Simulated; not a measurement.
Output of an unnamed-code run (abridged):

```
WARN dft: RAYON_NUM_THREADS=1 ignored (pool sized by the plan → 1); use --threads N
Pseudopotentials: kind: paw
Pseudopotential: Hf, paw, valence charge 26
Pseudopotential: Pd, paw, valence charge 18
Crystal: 2 atoms, lattice volume = 36.120 Å³
Basis set: ecut = 420 eV, 739 PW (Γ), exchange–correlation on 48×48×48 points (8 copies of the dense FFT grid, shifted against one another)
Bands: 27, of which v1, the nominal top of the filled ones, is band 22 counted from 1 (21 counted from 0)
Symmetry: 48 space group operations
Space group: Pm-3m (ITA 221), of the structure as read, at distance tolerance 3.3e-5 Å
k-points: 56 of 1000
PAW frozen core: Hf, regenerated for the run's functional, and the local potential with it
PAW frozen core: Pd, regenerated for the run's functional, and the local potential with it
Initial density: superposition of atomic densities (chi_scale 0.1, normalization cell, long waves kept (reshape's long-wave potential 0.00 eV rms))
Initial wavefunctions: pseudopotential atomic-orbital guess
Eigensolver: davidson
Functional: x = pbesol(κ = 0.804, μ = 0.12345679012345678), c = pbesol(β = 0.046)
SCF iter   1: F=—  HF=-22526.892601 eV  |F-HF|=—  |Δ(HF+E_count)|=         —  Δρ=5.57e-1  dr2=1.98e2  ethr=3.10e-3  ⟨swp⟩=5.1  Hψ=5775  notcnv=0
all-band conjugate gradients solve this SCF's bands
preconditioner: auto → Kerker (q_TF=auto, 2.820 Å⁻¹)
SCF iter   2: F=—  HF=-22509.536305 eV  |F-HF|=—  |Δ(HF+E_count)|=    1.74e1  Δρ=1.94e-1  dr2=2.61e1  ethr=3.10e-3  ⟨swp⟩=3.7  Hψ=3763  notcnv=0  defer=8
SCF iter   3: F=—  HF=-22507.065295 eV  |F-HF|=—  |Δ(HF+E_count)|=    2.47e0  Δρ=4.47e-2  dr2=1.30e0  ethr=3.10e-3  ⟨swp⟩=2.4  Hψ=2969  notcnv=0
SCF iter   4: F=—  HF=-22506.847791 eV  |F-HF|=—  |Δ(HF+E_count)|=   2.18e-1  Δρ=2.27e-2  dr2=3.13e-1  ethr=2.95e-3  ⟨swp⟩=2.1  Hψ=3018  notcnv=0
SCF iter   5: F=—  HF=-22506.757770 eV  |F-HF|=—  |Δ(HF+E_count)|=   9.00e-2  Δρ=8.81e-3  dr2=2.60e-2  ethr=7.12e-4  ⟨swp⟩=2.1  Hψ=2337  notcnv=0
SCF iter   6: F=—  HF=-22506.758645 eV  |F-HF|=—  |Δ(HF+E_count)|=   8.75e-4  Δρ=4.76e-3  dr2=1.28e-2  ethr=5.90e-5  ⟨swp⟩=2.1  Hψ=2060  notcnv=0
SCF iter   7: F=—  HF=-22506.754581 eV  |F-HF|=—  |Δ(HF+E_count)|=   4.06e-3  Δρ=8.27e-4  dr2=2.96e-4  ethr=2.91e-5  ⟨swp⟩=2.5  Hψ=2368  notcnv=0
SCF iter   8: F=—  HF=-22506.754568 eV  |F-HF|=—  |Δ(HF+E_count)|=   1.25e-5  Δρ=4.52e-4  dr2=1.36e-4  ethr=6.72e-7  ⟨swp⟩=2.6  Hψ=2492  notcnv=0
SCF iter   9: F=—  HF=-22506.754525 eV  |F-HF|=—  |Δ(HF+E_count)|=   4.34e-5  Δρ=9.99e-5  dr2=5.01e-6  ethr=3.10e-7  ⟨swp⟩=2.1  Hψ=1964  notcnv=0
SCF iter  10: F=—  HF=-22506.754505 eV  |F-HF|=—  |Δ(HF+E_count)|=   1.98e-5  Δρ=1.75e-5  dr2=6.67e-8  ethr=2.27e-10  ⟨swp⟩=5.9  Hψ=9322  notcnv=0
SCF iter  11: F=-22506.754505 eV  HF=-22506.754505 eV  |F-HF|=4.61e-9  |Δ(HF+E_count)|=   1.68e-8  Δρ=3.42e-6  dr2=3.75e-9  ethr=1.52e-10  ⟨swp⟩=3.2  Hψ=6368  notcnv=0
SCF 1 converged in 11 iterations: F = -22506.754505 eV  dr2 = 3.75e-9
SCF converged after 11 iterations
Free energy (F): -22506.754505 eV
Harris-Foulkes:  -22506.754505 eV  (|F-HF|=4.61e-9)
Internal energy: -22506.722299 eV  (E = F + TS)
E sigma→0 (E₀):  -22506.738402 eV
Entropy (-TS):   -0.032206 eV (-16.103 meV/atom)
Fermi energy:    19.842837 eV
--- Per-component energies (eV) ---
  E_band       = -138.760903
  E_kinetic    = 856.265259
  E_local      = -8011.520458  (includes V_loc(G=0)·N_el)
  E_nonlocal   = 436.003367
  E_hartree    = 3748.813323
  E_xc         = -402.901664
  E_vxc        = -430.144072  (∫ρ·V_xc dr)
  E_paw        = -11320.176459  (= ΣΔE_a)
  E_vpaw       = -486.988745  (= ΣTr[D̂ρ^β])
  E_aug_tail   = 0.000262  (compensation charges beyond the density's cutoff)
  E_ewald      = -7814.759511
  E_core_change = 1.553581  (= ΣΔE_core)
  E_smearing   = -0.032206  (= −TS)
  E_closure    = -0.000000  (closes the sum)
  Σ components = -22506.754505   (vs F -22506.754505, Δ=0.00e0)
--- Forces (eV/Å), atoms counted from 1 ---
  atom   1  Hf    -0.00000000     0.00000000     0.00000000
  atom   2  Pd     0.00000000    -0.00000000     0.00000000
  max |Σ_I F_I| component: 1.85e-29 eV/Å
--- Stress (GPa, compression-positive) ---
       -3.041762      -0.000000       0.000000
        0.000000      -3.041762       0.000000
        0.000000       0.000000      -3.041762
  P = ⅓ Tr σ = -3.0418 GPa (-30.418 kbar)
  The stress holds the Pulay correction. Without it, at fixed plane waves, as pw.x and ABINIT print it: P = -3.0898 GPa
--- Band table (eV; the first three rows and the last of 56) ---
  k-point 0: bands = ["-65.3244", "-42.7032", "-31.0466", "-31.0466", "-31.0466", "-11.1873", "-11.1873", "-11.1873", "7.3756", "7.3756", "7.3756", "7.3821", "7.3821", "7.3821", "7.3971", "11.7426", "14.5081", "14.5081", "16.5213", "16.5213", [...]
  k-point 1: bands = ["-65.3242", "-42.7022", "-31.0490", "-31.0464", "-31.0464", "-11.2169", "-11.1857", "-11.1857", "7.3740", "7.3765", "7.3765", "7.3789", "7.3828", "7.3828", "7.3960", "11.9387", "14.5839", "14.6226", "16.5028", "16.5028", [...]
  k-point 2: bands = ["-65.3239", "-42.6996", "-31.0553", "-31.0457", "-31.0457", "-11.2935", "-11.1814", "-11.1814", "7.3699", "7.3707", "7.3771", "7.3771", "7.3863", "7.3863", "7.3930", "12.5020", "14.7987", "14.9218", "16.4580", "16.4580", [...]
  k-point 55: bands = ["-65.3205", "-42.6692", "-31.0687", "-31.0687", "-31.0687", "-11.4234", "-11.4234", "-11.4234", "7.3687", "7.3687", "7.3687", "7.3752", "7.3967", "7.3967", "7.3967", "15.6060", "15.6060", "15.6060", "17.5829", "17.5829", [...]
```

The structure:

```
CELL_PARAMETERS angstrom
      3.30558     0.00000     0.00000
      0.00000     3.30558     0.00000
      0.00000     0.00000     3.30558
ATOMIC_POSITIONS crystal
  Hf 0.00000 0.00000 0.00000
  Pd 0.50000 0.50000 0.50000
```

**Question.** What input produced this log?

**Answer.** Other spellings and defaults could give the same log, and not every line can be read from it. The input that was run (DFT, PBEsol, plane waves, PAW files made with PBE):

Unnamed-code input:
```yaml
crystal:
  lattice:
    - [3.305580, 0.000000, 0.000000]
    - [0.000000, 3.305580, 0.000000]
    - [0.000000, 0.000000, 3.305580]
  atoms:
    - { symbol: Hf, position: [0.000000, 0.000000, 0.000000] }
    - { symbol: Pd, position: [0.500000, 0.500000, 0.500000] }
basis:
  ecutwfc: 420.0
kpoints:
  mp_grid: { grid: [10, 10, 10] }
hamiltonian:
  xc: pbesol
  pseudopotentials: { paw: { folder: ./paw }, kind: paw }
scf:
  occupations: { method: gaussian, width: 0.2 }
output:
  forces: true
  eigenvalues: true
  stress: true
```

The starting cell comes from a database of computed structures (which also holds hypothetical and non-ambient phases and stackings), without a prior relaxation at this level. Spin-orbit coupling is off. Spin polarisation is off. With a pressure of about -3 GPa the cell is away from its equilibrium volume at this level. The unnamed code's pressure includes its estimate of the finite-basis (Pulay) stress.

The unnamed code is a quantum-chemistry and plane-wave program.
